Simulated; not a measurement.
**Response to strain in CsPbBr3**

Base system: CsPbBr₃ in the cubic perovskite structure (space group Pm-3m, No. 221; a = 6.003 Å). Axes: x, y, z lie along the cube axes.

Strains are applied to the cell and any free atomic positions relax.

Computed with PBE (PAW; 420 eV plane waves; scalar-relativistic without spin-orbit coupling).

Notes on the quantities. energy relative to the base: free energy F.

| variant | band gap | volume per atom | energy relative to the base |
|---|---|---|---|
| base | 1.78 eV | 43.26 Å³ | 0 meV/atom |
| tensor shear ε_xy = +0.33 % | 1.77 eV | 43.26 Å³ | 0.0 meV/atom |
| tensor shear ε_xy = +1.67 % | 1.74 eV | 43.25 Å³ | +0.7 meV/atom |
| tensor shear ε_xy = +1.00 % | 1.75 eV | 43.26 Å³ | +0.2 meV/atom |
| tensor shear ε_xy = +2.00 % | 1.73 eV | 43.24 Å³ | +0.9 meV/atom |
| tensor shear ε_xy = +1.33 % | 1.74 eV | 43.25 Å³ | +0.4 meV/atom |
| tensor shear ε_xy = +0.67 % | 1.76 eV | 43.26 Å³ | +0.1 meV/atom |

Spin-orbit coupling, missing from the scalar runs, can matter with Pb. No phonon test of stability was made. Many cubic perovskites are stable only at high temperature; tilts and polar distortions were not tested. This is not the structure that CsPbBr3 has at room temperature and ambient pressure.
